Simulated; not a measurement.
Data:

```xyz
2
Lattice="0.0000 1.7858 1.7858 1.7858 0.0000 1.7858 1.7858 1.7858 0.0000" Properties=species:S:1:pos:R:3 pbc="T T T"
C      0.0000     0.0000     0.0000
C      0.8929     0.8929     0.8929
```

Method: PBE, finite-displacement electron-phonon coupling, linearised Boltzmann equation (plane waves, PAW, scalar-relativistic). Geometry: relaxed with this functional, without spin-orbit coupling.

Task: Predict the intrinsic electron mobility at 300 K.

Result: 1590 cm²/(V·s).

Scattering by harmonic phonons alone: no impurities, screening or carrier-carrier scattering, bands fixed at 0 K. From a coarser fine mesh the values given move by up to 5 %. The mesh was bound by memory.
